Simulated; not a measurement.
InTeBr (model structure, started from the BiTeI type, P3m1, No. 156, 3 atoms in the cell) was calculated with dielectric-dependent PBEsol hybrid (PAW).

Settings: plane-wave cutoff 460 eV, 9×9×4 k mesh (along the axes of the cell as run), Fermi–Dirac smearing 0.01 eV, exact-exchange fraction 0.113 as found, scalar-relativistic PAW data made under PBE.

Cell (relaxed with PBE-D3(BJ)):

```xyz
3
Lattice="4.1794 0.0000 0.0000 -2.0897 3.6195 0.0000 0.0000 0.0000 6.3293" Properties=species:S:1:pos:R:3 pbc="T T T"
In     0.0000     0.0000     5.8509
Te     2.0897     1.2065     4.3565
Br     0.0000     2.4130     1.3076
```

Problem. What does this level give for the band gap and smallest direct gap on the k points sampled?

Solution. 
band gap: 1.22 eV
smallest direct gap on the k points sampled: 1.45 eV

Note: the relaxation could raise the start's symmetry but not lower it, so the cell can be a saddle point; cell and atoms aren't relaxed at this level (pressure -1.1 GPa).

Spin–orbit coupling is not included; with these elements it can move the gap by several tenths of an eV or more.

A model structure was made by putting elements into a prototype or built by hand; it is no filed structure, need not be a known phase, and can be a saddle point held by its symmetry.
